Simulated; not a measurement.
Output of an unnamed-code run (abridged):

```
WARN dft: RAYON_NUM_THREADS=1 ignored (pool sized by the plan → 1); use --threads N
Pseudopotentials: kind: paw
Pseudopotential: Cl, paw, valence charge 7
Pseudopotential: Cs, paw, valence charge 9
Crystal: 8 atoms, lattice volume = 740.351 Å³
Basis set: ecut = 420 eV, 14493 PW (Γ)
Bands: 40, of which v1, the nominal top of the filled ones, is band 32 counted from 1 (31 counted from 0)
Symmetry: 8 space group operations
Space group: Pmmn (ITA 59), of the structure as read, at distance tolerance 9.0e-5 Å
k-points: 6 of 15
PAW frozen core: Cl, regenerated for the run's functional, and the local potential with it
PAW frozen core: Cs, regenerated for the run's functional, and the local potential with it
Initial density: superposition of atomic densities (neutral atoms: chi_scale 0, normalization atom), corrected by the library's trained network
Initial wavefunctions: pseudopotential atomic-orbital guess
Eigensolver: davidson
Functional: x = slater, c = lda
SCF iter   1: F=—  HF=-26210.322048 eV  |F-HF|=—  |Δ(HF+E_count)|=         —  Δρ=3.18e-3  dr2=1.23e-1  ethr=1.77e-3  ⟨swp⟩=16.3  Hψ=1533  notcnv=0
all-band conjugate gradients solve this SCF's bands
preconditioner: auto → Resta (q_TF=auto, 1.814 Å⁻¹)
SCF iter   2: F=—  HF=-26210.287057 eV  |F-HF|=—  |Δ(HF+E_count)|=   3.50e-2  Δρ=1.49e-3  dr2=1.27e-2  ethr=1.92e-4  ⟨swp⟩=3.5  Hψ=444  notcnv=0  defer=15
SCF iter   3: F=—  HF=-26210.284615 eV  |F-HF|=—  |Δ(HF+E_count)|=   2.44e-3  Δρ=4.80e-4  dr2=1.83e-3  ethr=1.98e-5  ⟨swp⟩=2.5  Hψ=418  notcnv=0  defer=15
SCF iter   4: F=—  HF=-26210.284428 eV  |F-HF|=—  |Δ(HF+E_count)|=   1.87e-4  Δρ=6.57e-5  dr2=4.06e-5  ethr=2.86e-6  ⟨swp⟩=2.0  Hψ=316  notcnv=0  defer=15
SCF iter   5: F=—  HF=-26210.284627 eV  |F-HF|=—  |Δ(HF+E_count)|=   1.99e-4  Δρ=2.15e-5  dr2=3.26e-6  ethr=6.34e-8  ⟨swp⟩=2.3  Hψ=423  notcnv=0  defer=15
SCF iter   6: F=—  HF=-26210.284628 eV  |F-HF|=—  |Δ(HF+E_count)|=   1.16e-6  Δρ=5.82e-6  dr2=3.26e-7  ethr=5.09e-9  ⟨swp⟩=2.0  Hψ=404  notcnv=0  defer=15
SCF iter   7: F=-26210.284628 eV  HF=-26210.284628 eV  |F-HF|=4.09e-9  |Δ(HF+E_count)|=   1.11e-7  Δρ=1.16e-6  dr2=1.47e-8  ethr=1.56e-10  ⟨swp⟩=13.8  Hψ=1266  notcnv=0
SCF 1 converged in 7 iterations: F = -26210.284628 eV  dr2 = 1.47e-8
SCF converged after 7 iterations
Free energy (F): -26210.284628 eV
Harris-Foulkes:  -26210.284628 eV  (|F-HF|=4.09e-9)
Internal energy: -26210.284628 eV  (E = F + TS)
E sigma→0 (E₀):  -26210.284628 eV
Fermi energy:    -0.356089 eV
--- Per-component energies (eV) ---
  E_band       = -576.178834
  E_kinetic    = 1212.418283
  E_local      = -13651.161739  (includes V_loc(G=0)·N_el)
  E_nonlocal   = 250.711813
  E_hartree    = 6344.669949
  E_xc         = -1114.719627
  E_vxc        = -992.096065  (∫ρ·V_xc dr)
  E_paw        = -22112.420508  (= ΣΔE_a)
  E_vpaw       = -85.384904  (= ΣTr[D̂ρ^β])
  E_aug_tail   = 0.000393  (compensation charges beyond the density's cutoff)
  E_ewald      = 2858.372616
  E_core_change = 1.844192  (= ΣΔE_core)
  E_smearing   = -0.000000  (= −TS)
  E_closure    = 0.000000  (closes the sum)
  Σ components = -26210.284628   (vs F -26210.284628, Δ=0.00e0)
--- Forces (eV/Å), atoms counted from 1 ---
  atom   1  Cl     0.00000000     0.00000000     0.28947326
  atom   2  Cl     0.00000000    -0.00000000    -0.18875465
  atom   3  Cl     0.00000000     0.00000000     0.18875465
  atom   4  Cl     0.00000000    -0.00000000    -0.28947326
  atom   5  Cs     0.00000000    -0.00000000    -0.16140895
  atom   6  Cs     0.00000000     0.00000000     0.31504493
  atom   7  Cs     0.00000000    -0.00000000    -0.31504493
  atom   8  Cs     0.00000000     0.00000000     0.16140895
  max |Σ_I F_I| component: 0.00e0 eV/Å
--- Stress (GPa, compression-positive) ---
       -1.320287       0.000000      -0.000000
        0.000000      -0.566130      -0.000000
       -0.000000      -0.000000      -0.782843
  P = ⅓ Tr σ = -0.8898 GPa (-8.898 kbar)
  The stress holds the Pulay correction. Without it, at fixed plane waves, as pw.x and ABINIT print it: P = -0.8902 GPa
--- Band table (eV; the first three rows and the last of 6) ---
  k-point 0: bands = ["-22.5052", "-22.5051", "-21.7128", "-21.6899", "-14.8739", "-14.8712", "-14.1172", "-14.1172", "-9.2813", "-9.2803", "-9.2453", "-9.2384", "-9.2353", "-9.2353", "-8.7152", "-8.4938", "-8.4913", "-8.4659", "-8.3977", "-8.3746", [...]
  k-point 1: bands = ["-22.5020", "-22.5019", "-21.7069", "-21.6883", "-14.8737", "-14.8716", "-14.1157", "-14.1156", "-9.3141", "-9.3115", "-9.2780", "-9.2775", "-9.2297", "-9.2232", "-8.6934", "-8.5252", "-8.5233", "-8.5100", "-8.4175", "-8.4166", [...]
  k-point 2: bands = ["-22.4967", "-22.4967", "-21.6950", "-21.6879", "-14.8736", "-14.8728", "-14.1130", "-14.1129", "-9.3973", "-9.3855", "-9.3212", "-9.3063", "-9.2046", "-9.2032", "-8.6352", "-8.5963", "-8.5916", "-8.5636", "-8.4680", "-8.4608", [...]
  k-point 5: bands = ["-22.4963", "-22.4962", "-21.6926", "-21.6890", "-14.8878", "-14.8874", "-14.1318", "-14.1317", "-9.3899", "-9.3841", "-9.3131", "-9.3058", "-9.1063", "-9.1057", "-8.5779", "-8.5740", "-8.5104", "-8.4990", "-8.4794", "-8.4581", [...]
```

The structure:

```
CELL_PARAMETERS angstrom
      6.99206     0.00000     0.00000
      0.00000     4.94413     0.00000
      0.00000     0.00000    21.41619
ATOMIC_POSITIONS crystal
  Cl 0.00000 0.75000 0.32686
  Cl 0.50000 0.25000 0.44229
  Cl 0.00000 0.75000 0.55771
  Cl 0.50000 0.25000 0.67314
  Cs 0.00000 0.25000 0.44229
  Cs 0.50000 0.75000 0.32686
  Cs 0.00000 0.25000 0.67314
  Cs 0.50000 0.75000 0.55771
```

Problem. Reconstruct the input of this run.

Solution. Other spellings and defaults could give the same log, and not every line can be read from it. The input that was run (DFT, LDA (PW92), plane waves, default PAW files made with PBE):

Unnamed-code input:
```yaml
crystal:
  lattice:
    - [6.992060, 0.000000, 0.000000]
    - [0.000000, 4.944133, 0.000000]
    - [0.000000, 0.000000, 21.416192]
  atoms:
    - { symbol: Cl, position: [0.000000, 0.750000, 0.326856] }
    - { symbol: Cl, position: [0.500000, 0.250000, 0.442287] }
    - { symbol: Cl, position: [0.000000, 0.750000, 0.557713] }
    - { symbol: Cl, position: [0.500000, 0.250000, 0.673144] }
    - { symbol: Cs, position: [0.000000, 0.250000, 0.442287] }
    - { symbol: Cs, position: [0.500000, 0.750000, 0.326856] }
    - { symbol: Cs, position: [0.000000, 0.250000, 0.673144] }
    - { symbol: Cs, position: [0.500000, 0.750000, 0.557713] }
basis:
  ecutwfc: 420.0
kpoints:
  mp_grid:
    grid: [3, 5, 1]
hamiltonian:
  xc: lda
  pseudopotentials:
    kind: paw
scf:
  occupations:
    method: fermi_dirac
    width: 0.05
output:
  forces: true
  eigenvalues: true
  stress: true
```

The starting cell comes from a database of computed structures (which also holds hypothetical and non-ambient phases and stackings), without a prior relaxation at this level. The slab is cut from that crystal, and its faces are unrelaxed. Its lattice was rescaled by up to half a per cent. Spin polarisation is off, though cut faces can carry moments; a gap of a slab can lie between surface states.

The unnamed code is a program for electronic structure.
